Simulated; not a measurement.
Functionals compared on NH2 on the 1x1 (111) surface of fcc Cu, one in a 2x2 cell, started at the site 'bridge Cu-Cu (span 2.6 Å)', in the program (plane waves, PAW). The structure was relaxed with PBE; the other rows are single points on it, each with its references at the same level. Cutoff 420 eV.

Slab: 19 atoms, 6.2 Å thick at the start under the adsorbate (thin: gaps and levels are the slab's own); k 6x6x1, smearing 0.1 eV, dipole-corrected; 8 atoms held, the rest relaxed; no symmetry held; spin-polarised, no spin-orbit, no U, no dispersion correction. The starting moment vanished. At the end it is bonded to 2 Cu. In PBE it is, or lies within 0.03 eV of, the lowest of the starts that converged. These notes are the PBE run's. Adsorption energies are against NH3(g) − ½ H2(g). A negative adsorption energy means that the adsorbate is more stable on the surface than in its reference.

```
functional  adsorption energy (eV)  work function of the top face (eV)  change of the work function (eV)  magnetic moment of the cell (μB)  rough cost of the single point
----------  ----------------------  ----------------------------------  --------------------------------  --------------------------------  ------------------------------
PBE                           0.41                                3.42                             -1.35                              0.00                               –
RPBE                          0.64                                3.31                             -1.29                              0.00    very roughly 800 CPU-seconds
```

The program is an electronic-structure code.
